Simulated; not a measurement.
Partial pair distribution functions of a relaxed model of amorphous Si₂₄O₅₁La₂, broadened by 0.06 Å; density 2.52 g/cm³. Calculation: PBE, scalar-relativistic without spin-orbit coupling (plane waves to 420 eV, PAW).

A CHGNet melt-quench gave the starting glass, which DFT then relaxed. O atoms were pushed apart under 1.9 Å during the dynamics, to hinder bonds among them. The hot cell started wider than the set density and was brought back towards it in steps. It is the lowest in DFT energy of 2 quenches. It is a model cell: composition and starting density were chosen by hand, and all elements were melted together. No dispersion term was used. Its density started from a set value of 2.51 and ended at 2.52 g/cm³. Cooling (nominally 320 K/ps over its main leg) ran many orders faster than in experiment, which tends to leave more defects and strain. One small periodic cell is one sample of the glass; other quenches scatter about these values. Volume and shape were free in the relaxation.

```tsv
r (Å)	g Si-O	g O-La	g Si-Si	g O-O
1.35	0.00	0.00	0.00	0.00
1.45	0.42	0.00	0.00	0.00
1.55	7.54	0.00	0.00	0.00
1.65	14.94	0.00	0.00	0.00
1.75	3.71	0.00	0.00	0.00
1.85	0.47	0.00	0.00	0.00
1.95	0.05	0.00	0.00	0.00
2.05	0.00	0.05	0.00	0.00
2.15	0.00	1.83	0.00	0.00
2.25	0.00	5.31	0.04	0.01
2.35	0.00	2.58	0.34	0.08
2.45	0.00	0.77	0.18	0.40
2.55	0.00	0.69	0.01	2.95
2.65	0.00	3.61	0.02	5.69
2.75	0.00	1.98	0.45	3.80
2.85	0.01	0.11	1.82	1.49
2.95	0.12	0.07	3.50	0.64
3.05	0.41	0.58	3.99	0.39
3.15	0.56	0.35	3.59	0.47
3.25	0.67	0.50	1.57	0.68
3.35	0.76	0.29	0.29	0.52
3.45	1.04	0.01	0.08	0.50
3.55	1.28	0.20	0.26	0.79
3.65	1.31	1.16	0.19	0.61
3.75	1.47	1.22	0.15	0.63
3.85	1.38	0.61	0.28	0.69
3.95	1.59	0.56	0.31	0.76
4.05	1.54	1.15	0.40	0.68
4.15	1.63	0.89	0.72	0.64
4.25	1.55	0.96	1.02	0.69
4.35	1.37	1.16	0.95	0.95
4.45	0.96	1.55	0.96	0.87
4.55	0.65	1.14	0.68	0.99
4.65	0.70	1.70	0.68	1.31
4.75	0.79	2.58	1.05	1.26
4.85	0.64	1.92	1.01	1.23
4.95	0.68	0.82	1.07	1.30
5.05	0.72	0.34	1.25	1.45
5.15	0.76	0.84	1.47	1.60
```

Within 2.00 Å each Si has 4.00 O neighbours on average.
